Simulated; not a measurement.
Take W$_{2}$C (space group P-3m1, No. 164; a = 3.009 Å, c = 4.623 Å) as the base.

The other end (x = 1) is PbW₂ (space group P-3m1, No. 164): 19.19 Å³/atom, gap zero; this end may not be an ambient phase.

All numbers come from PBEsol-D3(BJ) (PAW; 420 eV plane waves; scalar-relativistic without spin-orbit coupling).

Before the change:

- Shortest interatomic distance: 2.101 Å
- Band gap: zero

It is then changed as follows: a fraction x = 0.5 of the C sites is given to Pb, ordered in a cell of 6 atoms (starting symmetry P-3m1) and fully relaxed.

Tabulated Pauling electronegativity and covalent radius: C 2.55, 0.76 Å; Pb 2.33, 1.46 Å.

Starting cell:

```yaml
crystal:
  lattice:
    - [-1.63942, -2.83956, 0.00000]
    - [-1.63942, 2.83956, 0.00000]
    - [0.00000, 0.00000, -10.07565]
  atoms:
    - { symbol: Pb, position: [0.00000, 0.00000, 0.00000] }
    - { symbol: C, position: [0.00000, 0.00000, 0.50000] }
    - { symbol: W, position: [0.66667, 0.33333, 0.87225] }
    - { symbol: W, position: [0.66667, 0.33333, 0.37225] }
    - { symbol: W, position: [0.33333, 0.66667, 0.62775] }
    - { symbol: W, position: [0.33333, 0.66667, 0.12775] }
```

Task: What does the calculation give for the shortest interatomic distance after the change?

Result: The shortest interatomic distance goes up by 0.003 Å to 2.104 Å.

Task: Estimate the effect on the mixing energy.

Result: The mixing energy comes out as +0.03 eV/atom (to 0.01 eV only: unlike meshes or grids).

Task: What does the calculation give for the deviation of the volume from the linear after the change?

Result: The deviation of the volume from the linear (Vegard-type) interpolation comes out as -4.7 %.

Task: Estimate the effect on the band gap.

Result: The band gap remains zero.

These are small ordered cells, not random alloys; other orderings at the same x differ. Relaxations keep the symmetry of their start, so a distortion to a lower symmetry or another phase is not found. No spin polarisation for W2C, PbW4C and PbW2. W2C in this structure type is a model phase that may not exist. PbW4C and PbW2 both changed shape markedly on relaxing (longer c, shorter a) and may have left the parent's structure type. The program warned that a D3 coordination switch lies within reach, so dispersion energies are less smooth here.
